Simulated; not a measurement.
A bare wurtzite ZnO nanowire along [0001], 48 atoms a period, relaxed period 5.400 Å, atoms relaxed at each strain.

```csv
strain,energy (meV a period),axial force (nN)
-0.015,+53.5,-2.10
+0.015,+54.2,+2.21
```

All values below come from PBE (plane waves to 420 eV, PAW). Mesh 1×1×6. No spin polarisation, so a magnetic state wasn't tested. It repeats along c; a and b span vacuum. An idealised model, cut from the bulk lattice. Symmetry and one short period hold its shape; lower forms weren't sought. Buckling under compression is shut out by symmetry and the short period. Energies are free energies at a Fermi–Dirac width of 0.02 eV, from the unstrained cell.

Largest distance between nuclei across the axis 10.0 Å.

### Question
Work out the axial stiffness dF/dε in two ways, and what it means for a modulus.

### Answer
From the forces: (+2.21 − (-2.10))/0.030 = 144 nN. From the energies: (E₊ + E₋)/(ε² c) = 0.1077 eV/(0.015² × 5.400 Å) = 88.6 eV/Å = 142 nN. The two agree to within 2 %. A modulus needs an area, which is a convention at this size: a disc as wide as the nuclei (10.0 Å) gives 183 GPa, one 2.5 Å wider 117 GPa.
